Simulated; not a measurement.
## A computed series for PtS2: pressure series

Take PtS2 in the CdI2 type structure (space group P-3m1, No. 164; a = 3.5836 Å, c = 4.6568 Å; layered, stacked along the Cartesian z axis) as the base.

Cell and atoms are relaxed at each pressure.

Method: PBE-D3(BJ), no spin-orbit coupling.

### Question
Only one of these has a band gap. Which?
A) pressure 7.5 GPa
B) pressure 1.5 GPa
C) pressure −1 GPa
D) pressure 0.7 GPa

### Answer
C, pressure −1 GPa. Computed: pressure 7.5 GPa: zero; pressure −1 GPa: 0.25 eV; pressure 1.5 GPa: zero; pressure 0.7 GPa: zero

With Pt present, leaving out spin-orbit coupling can change the band edges. Load acts through the strain it causes; cell and atoms are relaxed under it. Whether these cells are dynamically stable was not tested. No other phases were tried under pressure. The final runs are not spin-polarised. A zero or small gap of PtS2 can be the functional's error rather than a property of the material.
